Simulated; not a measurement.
The structure below was relaxed with PBEsol, PAW, 420 eV (no SOC).

```yaml
crystal:
  lattice:
    - [5.13780, 0.00000, 0.00000]
    - [0.00000, 5.13780, 0.00000]
    - [0.00000, 0.00000, 5.13780]
  atoms:
    - { symbol: Ge, position: [0.00000, 0.50000, 0.00000] }
    - { symbol: Ge, position: [0.50000, 0.50000, 0.50000] }
    - { symbol: Ge, position: [0.00000, 0.00000, 0.50000] }
    - { symbol: Ge, position: [0.50000, 0.00000, 0.00000] }
    - { symbol: Pt, position: [0.50000, 0.00000, 0.50000] }
    - { symbol: Mo, position: [0.00000, 0.00000, 0.00000] }
    - { symbol: Pt, position: [0.50000, 0.50000, 0.00000] }
    - { symbol: Pt, position: [0.00000, 0.50000, 0.50000] }
```

Task: Find the space group and the Wyckoff positions.

Result: Space group Pm-3m (No. 221); a = b = c = 5.1378 Å, α = β = γ = 90.00°

```tsv
atom	site	symmetry	x	y	z
Ge	3d	4/mm.m	0.0000	0.0000	0.5000
Ge	1b	m-3m	0.5000	0.5000	0.5000
Pt	3c	4/mm.m	0.0000	0.5000	0.5000
Mo	1a	m-3m	0.0000	0.0000	0.0000
```

Task: Describe the coordination.

Result: The crystal has 8 atoms in its conventional cell. Lattice parameters: a = b = c = 5.1378 Å, α = β = γ = 90.00°. Ge1 is coordinated by 4 Pt at 2.569 Å and 2 Mo at 2.569 Å (octahedral). Ge2 is surrounded by 6 Pt at 2.569 Å (octahedral). Pt is surrounded by 6 Ge at 2.569 Å (octahedral). Mo has 6 Ge at 2.569 Å (octahedral). (Neighbours: up to the widest gap in distance over summed covalent radii, below 1.35, at either atom; cation-cation and far metal-metal contacts left out.)

These are small ordered cells, not random alloys; other orderings at the same x differ. No symmetry-breaking start was tried, so stability is untested. No spin polarisation for MoPt3Ge4.
